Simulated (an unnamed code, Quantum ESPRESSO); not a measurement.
## KAlO3 (Pm-3m, 5 atoms in the cell) computed with different codes at matched settings

Relaxation of cell and atoms.

```xyz
5
Lattice="3.8867 0.0000 0.0000 0.0000 3.8867 0.0000 0.0000 0.0000 3.8867" Properties=species:S:1:pos:R:3 pbc="T T T"
K      0.0000     0.0000     0.0000
Al     1.9434     1.9434     1.9434
O      1.9434     1.9434     0.0000
O      0.0000     1.9434     1.9434
O      1.9434     0.0000     1.9434
```

Shared settings, as the unnamed code writes them: kpoints.mp_grid.grid = 9 9 9; scf.occupations.method = fermi_dirac; scf.occupations.width = 0.1 eV. Potentials and cutoffs stand in the table.

| code | model | final volume (Å³/atom) | cutoff |
|---|---|---|---|
| unnamed code | PBEsol, PAW files made with PBE | 11.02 | default |
| Quantum ESPRESSO | PBEsol, GBRV 1.5 ultrasoft (PBESOL) pseudopotentials | 11.02 | 40 Ry |

The spread over the programs that give each value: final volume within 0.00 Å³/atom.

The programs treat the finite-basis stress differently while the cell relaxes: the unnamed code adds an estimate of it.

The starting cell comes from a database of computed structures (which also holds hypothetical and non-ambient phases and stackings), without a prior relaxation at this level. Its lattice was rescaled by a random factor within 2.5 % of one.

Left out of this page: GPAW (not drawn, or without a comparable value).

Keys are those of the unnamed code.
